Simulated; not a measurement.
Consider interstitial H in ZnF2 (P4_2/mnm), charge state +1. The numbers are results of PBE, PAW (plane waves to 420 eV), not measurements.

Settings: 72 host sites, the relaxed PBE lattice, the Γ point alone, smearing 0.01 eV, spin-restricted, no image-charge correction. No zero-point or tunnelling terms. The charge state is imposed; whether it is stable for some Fermi level was not computed. Sites that were not tried may lie lower.

Barriers: single points on a 2×2×2 k-point mesh shifted by half a step at the bands' geometries.

Relaxed starting cell (atoms counted from 1):

```
Zn24F48H
1.0
    9.59942     0.00000     0.00000
    0.00000     9.59942     0.00000
    0.00000     0.00000     9.52692
Zn F H
24 48 1
Direct
  0.24807   0.24807   0.16692
  0.25445   0.25192   0.49854
  0.25442   0.25187   0.83529
  0.24606   0.74899   0.16692
  0.25469   0.75933   0.49268
  0.25473   0.75939   0.84111
  0.75035   0.25215   0.16689
  0.74354   0.24796   0.49845
  0.74357   0.24798   0.83535
  0.75203   0.75087   0.16689
  0.74407   0.74120   0.49323
  0.74407   0.74119   0.84054
  0.99861   0.00129   0.00048
  0.99862   0.00129   0.33333
  0.00738   0.01701   0.66689
  0.99963   0.49875   0.00042
  0.99958   0.49876   0.33340
  0.99017   0.48232   0.66691
  0.50224   0.00056   0.00150
  0.50225   0.00056   0.33230
  0.49993   0.99820   0.66690
  0.49616   0.49961   0.00143
  0.49620   0.49961   0.33235
  0.49817   0.50187   0.66689
  0.34892   0.34613   0.00052
  0.34896   0.34613   0.33329
  0.35207   0.34620   0.66692
  0.35369   0.84713   0.00556
  0.35368   0.84712   0.32827
  0.34510   0.84027   0.66687
  0.85024   0.34300   0.99873
  0.85022   0.34302   0.33508
  0.84489   0.33564   0.66690
  0.85084   0.84174   0.99626
  0.85084   0.84175   0.33751
  0.89682   0.81742   0.66695
  0.14802   0.15702   0.99883
  0.14805   0.15701   0.33501
  0.15297   0.16389   0.66689
  0.14749   0.65833   0.99617
  0.14747   0.65829   0.33762
  0.09989   0.68318   0.66695
  0.64927   0.15404   0.00064
  0.64926   0.15404   0.33313
  0.64595   0.15375   0.66692
  0.64474   0.65308   0.00510
  0.64474   0.65307   0.32867
  0.65273   0.65967   0.66690
  0.40067   0.09729   0.16690
  0.40025   0.09159   0.50037
  0.40020   0.09156   0.83343
  0.39393   0.59399   0.16689
  0.39390   0.59857   0.50307
  0.39389   0.59857   0.83072
  0.89803   0.09396   0.16690
  0.89590   0.09092   0.50273
  0.89594   0.09094   0.83107
  0.90043   0.59578   0.16688
  0.89137   0.58623   0.49999
  0.89139   0.58618   0.83384
  0.10024   0.40620   0.16692
  0.10222   0.40906   0.50294
  0.10222   0.40902   0.83090
  0.09789   0.90424   0.16690
  0.10680   0.91349   0.49987
  0.10684   0.91355   0.83395
  0.59774   0.40296   0.16687
  0.59783   0.40836   0.50041
  0.59782   0.40837   0.83339
  0.60445   0.90612   0.16690
  0.60409   0.90156   0.50305
  0.60404   0.90155   0.83074
  0.99966   0.74936   0.66696
```
Cell charge +1.

End state 1 differs by these moves (Å; atoms that move under 0.08 Å are left out):

| atom | element | Δx | Δy | Δz |
|---|---|---|---|---|
| 6 | Zn | 0.31 | -0.09 | 0.07 |
| 11 | Zn | 0.02 | 0.07 | 0.05 |
| 12 | Zn | 0.02 | 0.08 | -0.08 |
| 13 | Zn | -0.09 | 0.04 | 0.06 |
| 15 | Zn | -0.18 | -0.06 | -0.09 |
| 18 | Zn | 0.00 | 0.09 | -0.01 |
| 22 | Zn | 0.07 | -0.07 | 0.02 |
| 24 | Zn | 0.04 | -0.08 | -0.02 |
| 28 | F | -0.04 | 0.09 | 0.04 |
| 32 | F | -0.03 | 0.08 | 0.00 |
| 36 | F | -0.51 | 0.31 | -0.02 |
| 37 | F | 0.01 | -0.12 | -0.02 |
| 39 | F | -0.05 | -0.13 | 0.00 |
| 40 | F | 0.11 | -0.02 | -0.02 |
| 42 | F | 0.27 | -0.11 | 0.08 |
| 45 | F | 0.07 | -0.03 | 0.01 |
| 48 | F | -0.03 | -0.09 | -0.01 |
| 54 | F | 0.12 | -0.10 | 0.03 |
| 56 | F | 0.01 | 0.09 | -0.10 |
| 57 | F | 0.09 | 0.02 | 0.03 |
| 59 | F | 0.07 | 0.09 | 0.01 |
| 60 | F | 0.08 | 0.11 | -0.01 |
| 65 | F | -0.09 | -0.09 | 0.00 |
| 66 | F | -0.19 | -0.44 | -0.28 |
| 69 | F | 0.01 | -0.09 | 0.00 |
| 71 | F | -0.10 | 0.00 | -0.03 |
| 72 | F | -0.11 | -0.02 | 0.04 |
| 73 | H | 0.82 | 0.20 | 0.66 |

Predict the forward and backward barriers to end state 1 from PBE, PAW.

forward 0.23 eV, backward 0.061 eV; at the saddle point atom 73 has neighbours F at 0.98, F at 1.74, F at 2.09 Å. The saddle point's order was not checked.
